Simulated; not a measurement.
Rb2TiCl6 (Fm-3m, No. 225, 9 atoms in the cell; start COD 1010193) was calculated with PBEsol (plane waves, PAW).

Settings: plane-wave cutoff 520 eV, 6×6×6 k mesh, Fermi–Dirac smearing 0.01 eV, no spin polarisation, scalar-relativistic PAW data made under PBE.

Cell (relaxed at this level):

```xyz
9
Lattice="0.0000 4.9535 4.9535 4.9535 0.0000 4.9535 4.9535 4.9535 0.0000" Properties=species:S:1:pos:R:3 pbc="T T T"
Rb     7.4303     7.4303     7.4303
Rb     2.4768     2.4768     2.4768
Ti     0.0000     0.0000     0.0000
Cl     4.9535     4.9535     7.5701
Cl     4.9535     4.9535     2.3370
Cl     4.9535     7.5701     4.9535
Cl     4.9535     2.3370     4.9535
Cl     7.5701     4.9535     4.9535
Cl     2.3370     4.9535     4.9535
```

### Question
Estimate the band gap, smallest direct gap on the k points sampled and direct gap at Γ that the calculation returns.

### Answer

- band gap = 2.12 eV
- smallest direct gap on the k points sampled = 2.15 eV
- direct gap at Γ = 2.18 eV

Note: the relaxation could not lower the start's symmetry, so a distorted cell can lie lower.

Spin–orbit coupling is not included.
